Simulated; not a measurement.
Ti on the Al site in TiAl (P4/mmm) (start: the Al site; 36-site cell, 4×4×5 shifted sampling), Al-rich (Δμ(Al) = -0.48 eV, Δμ(Ti) = -0.33 eV, bounded by TiAl2 (I4_1/amd); only phases computed here count, gases as isolated molecules at 0 K). Method: PBE, PAW (plane waves to 420 eV). In charge state 0 (not spin-polarised) the formation energy is 0.69 eV. The crystal has 3.08 × 10^22 Al sites per cm³.

Task: Estimate the equilibrium concentration at 1300 K in the dilute limit, leaving out vibrational entropy and degeneracy.

Result: kT = 0.1120 eV; c = N exp(−E_f / kT) = 3.08 × 10^22 × exp(−6.2) ≈ 7 × 10^19 cm^-3. An error of 0.2 eV in E_f moves this by a factor of 6.
